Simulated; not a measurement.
Do energy and pressure agree? Two volumes of TiB2 (P6mm, 3 atoms in the cell)

```xyz
3
Lattice="1.5074 -2.6109 0.0000 1.5074 2.6109 0.0000 0.0000 0.0000 3.2138" Properties=species:S:1:pos:R:3 pbc="T T T"
Ti     0.0000     0.0000     0.0500
B      1.5074     0.8703     1.6069
B      1.5074    -0.8703     1.6069
```

Method: PBE (plane waves, PAW).

Settings: basis.ecutwfc = 1010 eV; kpoints.mp_grid.grid = 13 13 10; hamiltonian.xc = pbe; hamiltonian.pseudopotentials = {kind: paw} (the program's default PAW files); scf.occupations.method = fermi_dirac; scf.occupations.width = 0.1 eV. This cutoff ends a ladder whose last two steps agree within 1 meV/atom.

The second cell is the first with its lattice scaled by 0.98, at the same fractional positions.

The starting cell has typed, rounded lattice constants, without a prior relaxation at this level. Its lattice was rescaled by up to half a per cent. One atom was moved a little off its site on purpose. Spin polarisation is off. The program's pressure includes its estimate of the finite-basis (Pulay) stress.

| cell | volume (Å³/atom) | pressure (GPa) | F less the first cell's (meV/atom) |
|---|---|---|---|
| first | 8.4327 | 4.29 | 0.00 |
| second | 7.9368 | 22.69 | ? |

Question: Estimate the energy of the second cell from the pressures, and the bulk modulus between the two volumes.

Answer: With P = −dF/dV, the trapezoid gives ΔF ≈ −(P₁ + P₂)/2 · ΔV = −(13.490 GPa) · (-0.4959 Å³) = 41.75 meV/atom (1 eV/Å³ = 160.22 GPa). The modulus at fixed fractional positions is B = −ΔP/Δln V = 304 GPa, a mean over the interval; zero pressure lies outside it, so this is not the modulus at equilibrium. P(V) is curved, so the trapezoid lies high by about |ΔV|³·B·(1 + B′)/(12·V̄²) = 1.44 meV/atom for an assumed B′ = 4, which leaves 40.31 meV/atom. The runs gave 40.40 meV/atom, a miss of 0.09 meV/atom. Cases were kept where this miss is small, so the page shows the method and is no test of it.

Left out of this page: 15 runs of the series outside the window shown, repeating another row's setting, or not comparable.

Keys are those of the program.
